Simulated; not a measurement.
Input:

Host crystal: wurtzite ZnO, with a band gap (PBE, scalar-relativistic without spin-orbit coupling).

End structure of O2 on the 1x1 (10-10) surface of wurtzite ZnO (cut with top plane O + Zn), one in a 2x1 cell, started at the site 'top Zn #2':

```yaml
crystal:
  lattice:
    - [6.55898, 0.00000, 0.00000]
    - [0.00000, 5.29379, 0.00000]
    - [0.00000, 0.00000, 28.50000]
  atoms:
    - { symbol: O, position: [0.25000, 0.37743, 0.33452] }
    - { symbol: O, position: [0.75000, 0.37743, 0.33452] }
    - { symbol: Zn, position: [0.25000, 0.03125, 0.34633] }
    - { symbol: Zn, position: [0.75000, 0.03125, 0.34633] }
    - { symbol: O, position: [0.00000, 0.87215, 0.36753] }
    - { symbol: O, position: [0.50000, 0.87215, 0.36753] }
    - { symbol: Zn, position: [0.00000, 0.49479, 0.36289] }
    - { symbol: Zn, position: [0.50000, 0.49479, 0.36289] }
    - { symbol: O, position: [0.00000, 0.37176, 0.43285] }
    - { symbol: O, position: [0.50000, 0.37176, 0.43285] }
    - { symbol: Zn, position: [0.00000, 0.99599, 0.43628] }
    - { symbol: Zn, position: [0.50000, 0.99599, 0.43628] }
    - { symbol: O, position: [0.25000, 0.87015, 0.46746] }
    - { symbol: O, position: [0.75000, 0.87015, 0.46746] }
    - { symbol: Zn, position: [0.25000, 0.49048, 0.46515] }
    - { symbol: Zn, position: [0.75000, 0.49048, 0.46515] }
    - { symbol: O, position: [0.24994, 0.37036, 0.53192] }
    - { symbol: O, position: [0.74987, 0.36974, 0.53183] }
    - { symbol: Zn, position: [0.24991, 0.99241, 0.53401] }
    - { symbol: Zn, position: [0.74993, 0.99178, 0.53412] }
    - { symbol: O, position: [0.00016, 0.87195, 0.56557] }
    - { symbol: O, position: [0.49966, 0.87183, 0.56554] }
    - { symbol: Zn, position: [0.99938, 0.49755, 0.56225] }
    - { symbol: Zn, position: [0.50043, 0.49742, 0.56232] }
    - { symbol: O, position: [0.99974, 0.37266, 0.63030] }
    - { symbol: O, position: [0.49990, 0.37249, 0.63037] }
    - { symbol: Zn, position: [0.00072, 0.99604, 0.63457] }
    - { symbol: Zn, position: [0.49912, 0.99579, 0.63450] }
    - { symbol: O, position: [0.24995, 0.87808, 0.66328] }
    - { symbol: O, position: [0.74993, 0.87767, 0.66221] }
    - { symbol: Zn, position: [0.24973, 0.53272, 0.65065] }
    - { symbol: Zn, position: [0.74988, 0.52811, 0.65293] }
    - { symbol: O, position: [0.74869, 0.37506, 0.73674] }
    - { symbol: O, position: [0.70582, 0.15717, 0.74713] }
```

Model: 34-atom slab, 9.4 Å thick at the start under the adsorbate (thin: gaps and levels are the slab's own), 3x4x1 mesh, Fermi-Dirac 0.01 eV, dipole correction, 16 atoms held, the rest relaxed; no symmetry held; spin-polarised from one start with parallel moments (other orders not tried), ending with about 2.0 μB a cell; orders that need a larger cell were not tried, no spin-orbit, no U. At the end no host atom lies within bonding distance. In D3-corrected PBE it is, or lies within 0.03 eV of, the lowest of the starts that converged.

A negative adsorption energy means that the adsorbate is more stable on the surface than in its reference.

Q: What change of the step from the bottom to the top vacuum level, against the clean slab does the program with PBE with D3(BJ) dispersion give?

A: -0.23 eV

Q: What adsorption energy against O2(g) does PBE with D3(BJ) dispersion give?

A: -0.17 eV
